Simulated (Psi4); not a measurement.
Psi4 1.11, HF/cc-pvtz: Si(GeH3)3(OH) (O[Si]([GeH3])([GeH3])[GeH3]), 15 atoms. The geometry is a generated start, not checked to be a minimum at this level.

- task: energy
- method: scf
- basis: cc-pvtz
- scf_type: df (default)
- guess: auto, which took SAD (default)
- diis_max_vecs: 10 (default)
- scf_initial_accelerator: adiis (default)
- e_convergence: 1e-06 (default)
- d_convergence: 1e-06 (default)
- basis functions: 333

On 4 threads. Build: conda-forge: OpenMP (LLVM), MKL, Libint2. Each setting ran once; only counts and results are compared.

Values of memory tried: 8 GB, 4 GB, 2 GB, 1 GB, 0.5 GB, 0.3 GB.

### Question
How low can the memory setting go, and what changes on the way?

### Answer
It runs down to 0.3 GB, the lowest tried, with the same result. At 8 GB: SCF: fitted integrals in core. At 1 GB they are still in core, but Psi4 has switched from its in-memory density-fitting routine (MemDFJK) to the one that can also use disk (DiskDFJK). From 0.5 GB down: SCF: fitted integrals on disk.

```
memory                           path  peak memory
------  -----------------------------  -----------
8 GB    SCF: fitted integrals in core      2.4 GiB
4 GB    SCF: fitted integrals in core      2.4 GiB
2 GB    SCF: fitted integrals in core      2.2 GiB
1 GB    SCF: fitted integrals in core      2.4 GiB
0.5 GB  SCF: fitted integrals on disk      2.0 GiB
0.3 GB  SCF: fitted integrals on disk      2.0 GiB
```

Peak memory is the kernel's count for the largest process, libraries included and scratch files not. The peak passes the setting at 2 GB, 1 GB, 0.5 GB, 0.3 GB: it is no hard cap.
